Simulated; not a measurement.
Band offset of GaAs/Al0.25Ga0.75As (0001) on GaAs by the potential line-up, from a (0001) superlattice of 6 layers of GaAs and 6 of Al0.25Ga0.75As (both in the wurtzite type), in-plane lattice that of GaAs; the cell holds Ga42As48Al6 (GaAs held in this type, which need not be the stable form; the alloy is one fixed pattern in a 16-atom cell, repeated, and so ordered). Offsets are the edge of Al0.25Ga0.75As less that of GaAs.

Levels used, each named beside its values: PBE (plane waves to 420 eV, PAW); HSE06 (plane waves to 420 eV, PAW). Geometries and values that name no level are of the first. No spin–orbit coupling; PBE gaps are too small against experiment. Its k-point mesh 5×5×1, Fermi–Dirac width 0.01 eV. HSE06 ran on meshes of its own (6×6×3, 3×3×3); its edges and gaps are taken over the mesh and over extra points off it, mostly where PBE has its edges.

| quantity (eV) | GaAs | Al0.25Ga0.75As |
|---|---|---|
| valence edge over the bulk's mean potential (HSE06) | 1.294 | 1.138 |
| conduction edge over the same (HSE06) | 2.304 | 2.506 |

In the superlattice the mean electrostatic potential energy in Al0.25Ga0.75As lies +0.036 eV against that in GaAs (PBE).

**Question.** Work out the offsets and the type of alignment.

**Answer.** Valence: 1.138 − (1.294) + (+0.036) = -0.120 eV. Conduction: 2.506 − (2.304) + (+0.036) = +0.238 eV. The junction is type I (straddling).
